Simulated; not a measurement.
Structures of equal composition on the (100) surface of rock-salt TiC: a layer of Cu, one atom over each C; a layer of Cu, one atom over each Ti. The slabs share one bottom face, and each structure is named by its start. These are constructed structures in small cells; real faces may alloy, dewet or reconstruct in larger ones, and not all known structures of the face are among them. Slabs of about 13 Å with all that they carry, Fermi-Dirac smearing of 0.1 eV. Bottom of the slabs: a bare face, its two planes held. Relaxed from the named starts with such symmetry as they have, on meshes of like density; energies extrapolated to zero smearing; no spin-orbit coupling, no U. Spin-polarised runs, if any, are marked in brackets, and their order is one that fits the cell; the others ran without spin.

Host crystal: rock-salt TiC, a metal or without a clear band gap (PBE).

All values below come from PBE (plane waves to 420 eV, PAW).

Q: Put the candidates in order of energy per 1x1 cell, lowest first, for PBE.

A: a layer of Cu, one atom over each C (0.000 eV), a layer of Cu, one atom over each Ti (1.104 eV)
